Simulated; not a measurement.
The parent structure is a 12-atom supercell of Ba in the bcc (W type) structure (space group Im-3m, No. 229; a = 5.0200 Å) at its relaxed geometry.

(Cell as relaxed with PBE.)

Levels (PAW): PBE (420 eV, no spin-orbit coupling); r2SCAN (500 eV, no spin-orbit coupling).

Each level relaxes its own structure.

Now apply this change: a neutral Sr on a Ba site, atoms relaxed at fixed cell, starting from a slightly rattled geometry.

```json
[
 {"quantity": "largest displacement of a host atom from its site in the perfect cell", "PBE": "0.02 Å", "r2SCAN": "0.02 Å"},
 {"quantity": "pressure", "PBE": "-0.1 GPa", "r2SCAN": "-0.1 GPa"}
]
```

The two agree on the pressure. The displacements are no larger than the starting rattle (0.02 Å), which can leave a rigid shift of all atoms, so they show only that the relaxation around Sr is small. Neither level is exact; r2SCAN is the comparison here, not a measurement.

The cell is small, so the values are those of an ordered compound at a high defect concentration; dilute-limit values will differ.
